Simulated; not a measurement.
The reference is ZrO$_{2}$ (space group Pnma, No. 62; a = 7.646 Å, b = 3.425 Å, c = 5.394 Å; a cell from a computed database, its experimental status unchecked).

Level of theory: PBEsol (plane waves to 420 eV, PAW, spin-orbit coupling left out).

One change was made to it. Results:

| quantity | base | after |
|---|---|---|
| volume per atom | 11.77 Å³ | 11.57 Å³ |
| band gap | 4.14 eV | 4.18 eV |
| width of the top valence band | 0.50 eV | 0.53 eV |

Q: Which of these changes matches the shifts?
A) pressure −1 GPa
B) pressure 10 GPa
C) pressure 3 GPa
D) pressure 0.7 GPa
E) pressure 0.3 GPa

A: C, pressure 3 GPa. For comparison, the volume per atom in the other runs: pressure 0.7 GPa gives 11.72 Å³; pressure 10 GPa gives 11.15 Å³; pressure −1 GPa gives 11.84 Å³; pressure 0.3 GPa gives 11.75 Å³.

Load acts through the strain it causes; cell and atoms are relaxed under it. No phonon test of stability was made. Competing high-pressure phases were not computed. This is not the structure that ZrO2 has at room temperature and ambient pressure.

The program is a first-principles code.
